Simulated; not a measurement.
System: AlB2-type MnB2. Method: r²SCAN+rVV10 (PAW).

Numerical settings: plane-wave cutoff 500 eV, 18×18×12 k mesh (along the axes of the cell as run), Fermi–Dirac smearing 0.05 eV, spin-polarised start, scalar-relativistic PAW data made under PBE.

Computed at the level's own relaxed cell.

### Question
Give the computed equilibrium volume per atom, equilibrium lattice constant a and lattice parameter c.

### Answer

* **equilibrium volume per atom**: 7.85 Å³/atom
* **equilibrium lattice constant a**: 2.984 Å
* **lattice parameter c**: 3.055 Å

The run finds no gap.

Note: the magnetic order was assumed, not searched for or taken from measurement.

Computed values are for the static lattice.

Cost on a shared machine: very roughly 2.2 core-minutes.
